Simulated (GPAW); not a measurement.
GPAW 25.7.0, DFT, PBE, plane waves, PAW datasets of gpaw-data 1.0.1: TaRu (from the phase in space group 221, mp-12110), 2 atoms. Basis and mesh were picked for this test and aren't claimed converged.

```
Quantity                                                               Value
-------------------------------------------  -------------------------------
cell                                         3.18, 3.18, 3.18 Å; 90, 90, 90°
task                                                                     scf
mode.name                                                                 pw
mode.ecut                                                             350 eV
xc                                                                       PBE
k mesh                                                                 6×6×6
kpts.gamma                                                              true
occupations.name                                                 fermi-dirac
occupations.width                                                     0.1 eV
convergence.density (electrons an electron)                            1e-05
maxiter                                                                  150
parallel.kpt                                                               2
parallel.band                                                              1
parallel.domain                                                            1
parallel.sl_auto                                                       false
parallel.augment_grids                                                  true
eigensolver.name                                               dav (default)
eigensolver.niter                                                2 (default)
mixer.method                                              separate (default)
convergence.eigenstates (eV² an electron)                    4e-08 (default)
convergence.energy (eV an electron)                         0.0005 (default)
k-points after symmetry                                                   20
bands                                                                     22
electrons                                                                 29
plane waves                                                              500
coarse grid                                                         14*14*14
symmetry operations                                                       48
```

One run each.

All on 2 ranks. Base settings, kept where nothing else is said: mixer.beta = 0.05 (default), mixer.nmaxold = 5 (default), mixer.weight = 50 (default), mixer.backend = pulay (default). The settings tried:
- mixer.beta = 0.4, mixer.nmaxold = 8, mixer.weight = 1
- mixer.nmaxold = 16, mixer.weight = 100
- the base settings
- mixer.beta = 0.2, mixer.backend = fft
- mixer.beta = 0.2, mixer.backend = broyden
- mixer.backend = broyden
- mixer.beta = 0.6, mixer.nmaxold = 8, mixer.weight = 1
- mixer.beta = 0.1, mixer.nmaxold = 10
- mixer.beta = 0.02, mixer.weight = 100
- mixer.beta = 0.3, mixer.nmaxold = 3, mixer.weight = 1
- mixer.backend = fft
- mixer.beta = 0.1, mixer.nmaxold = 3, mixer.weight = 1
- mixer.beta = 0.1
- mixer.beta = 0.1, mixer.nmaxold = 1

### Question
Name the extremes by SCF iterations: fewest, most, and any that don't converge.

### Answer
Fewest SCF iterations, with those close behind: mixer.beta = 0.4, mixer.nmaxold = 8, mixer.weight = 1 (11); mixer.beta = 0.1, mixer.nmaxold = 10 (12); mixer.beta = 0.2, mixer.backend = fft (13); mixer.beta = 0.6, mixer.nmaxold = 8, mixer.weight = 1 (13); mixer.beta = 0.3, mixer.nmaxold = 3, mixer.weight = 1 (14). Most among those that reach the base run's result: mixer.beta = 0.1, mixer.nmaxold = 1 (77). All converged.

```csv
setting,SCF iterations,end
"mixer.beta = 0.4, mixer.nmaxold = 8, mixer.weight = 1",11,converged
"mixer.beta = 0.1, mixer.nmaxold = 10",12,converged
"mixer.beta = 0.2, mixer.backend = fft",13,converged
"mixer.beta = 0.6, mixer.nmaxold = 8, mixer.weight = 1",13,converged
"mixer.beta = 0.3, mixer.nmaxold = 3, mixer.weight = 1",14,converged
mixer.beta = 0.1,15,converged
"mixer.nmaxold = 16, mixer.weight = 100",16,converged
mixer.backend = fft,16,converged
"mixer.beta = 0.2, mixer.backend = broyden",16,converged
the base settings,19,converged
"mixer.beta = 0.02, mixer.weight = 100",20,converged
"mixer.beta = 0.1, mixer.nmaxold = 3, mixer.weight = 1",22,converged
mixer.backend = broyden,24,converged
"mixer.beta = 0.1, mixer.nmaxold = 1",77,converged
```
